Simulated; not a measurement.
KZnF3, response to strain

Base system: KZnF3 in the cubic perovskite structure (space group Pm-3m, No. 221; a = 4.0523 Å). Axes: x, y, z lie along the cube axes.

Strains are applied to the cell and any free atomic positions relax; under biaxial strain the out-of-plane vector relaxes too.

The values are results of PBEsol/PAW, no spin-orbit coupling, not measurements.

Notes on the quantities. energy relative to the base: free energy F; pressure: mean of the normal stresses, compression positive.

```json
[
 {"case": "base", "energy relative to the base": "0 meV/atom", "out-of-plane strain": "–", "pressure": "0.01 GPa"},
 {"case": "biaxial strain −2.50 %, plane normal [111], relaxed out of plane", "energy relative to the base": "(withheld)", "out-of-plane strain": "(withheld)", "pressure": "(withheld)"},
 {"case": "biaxial strain −2.00 %, plane normal [111], relaxed out of plane", "energy relative to the base": "+4.4 meV/atom", "out-of-plane strain": "+1.93 %", "pressure": "1.80 GPa"},
 {"case": "biaxial strain −1.50 %, plane normal [111], relaxed out of plane", "energy relative to the base": "+2.5 meV/atom", "out-of-plane strain": "+1.44 %", "pressure": "1.33 GPa"},
 {"case": "biaxial strain −1.00 %, plane normal [111], relaxed out of plane", "energy relative to the base": "+1.2 meV/atom", "out-of-plane strain": "+0.95 %", "pressure": "0.88 GPa"},
 {"case": "biaxial strain −0.50 %, plane normal [111], relaxed out of plane", "energy relative to the base": "+0.3 meV/atom", "out-of-plane strain": "+0.47 %", "pressure": "0.44 GPa"}
]
```

**Question.** Complete the table.

**Answer.** 
- biaxial strain −2.50 %, plane normal [111], relaxed out of plane, energy relative to the base: +7.0 meV/atom
- biaxial strain −2.50 %, plane normal [111], relaxed out of plane, out-of-plane strain: +2.43 %
- biaxial strain −2.50 %, plane normal [111], relaxed out of plane, pressure: 2.27 GPa

No phonon test of stability was made. Many cubic perovskites are stable only at high temperature; tilts and polar distortions were not tested.
